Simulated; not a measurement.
System: CoO (R3m, No. 160; start mp-22408; another space group than a measured phase of this formula). Method: PBEsol (PAW).

Settings: plane-wave cutoff 520 eV, 20×20×20 k mesh, Fermi–Dirac smearing 0.05 eV, antiferromagnetic order (Co moments opposite in successive layers along c, which doubles the primitive cell), scalar-relativistic PAW data made under PBE.

Cell (relaxed with PBEsol):

```cif
data_Co3O3
_chemical_formula_sum 'Co3 O3'
_space_group_name_H-M_alt 'R3m :H'
_space_group_IT_number 160
_space_group_name_Hall 'R 3 -2"'
_cell_length_a 3.13667
_cell_length_b 3.13667
_cell_length_c 7.43519
_cell_angle_alpha 90.000
_cell_angle_beta 90.000
_cell_angle_gamma 120.000
loop_
_atom_site_label
_atom_site_type_symbol
_atom_site_symmetry_multiplicity
_atom_site_Wyckoff_symbol
_atom_site_fract_x
_atom_site_fract_y
_atom_site_fract_z
_atom_site_occupancy
Co1 Co 3 a 0.00000 0.00000 0.00013 1
O1 O 3 a 0.00000 0.00000 0.74988 1
```
(The calculation used a cell of 4 atoms; values per cell refer to that cell.)

Q: Give the computed magnetic moment (largest site, within a sphere).

A: 
* **magnetic moment (largest site, within a sphere)**: 1.84 μB

Note: the magnetic order was assumed, not searched for or taken from measurement; functionals without U or exact exchange can leave correlated insulators metallic, so the missing gap need not be real.

Moments are spin moments.

A start named mp-… is a Materials Project structure, which can be a computed phase never made.
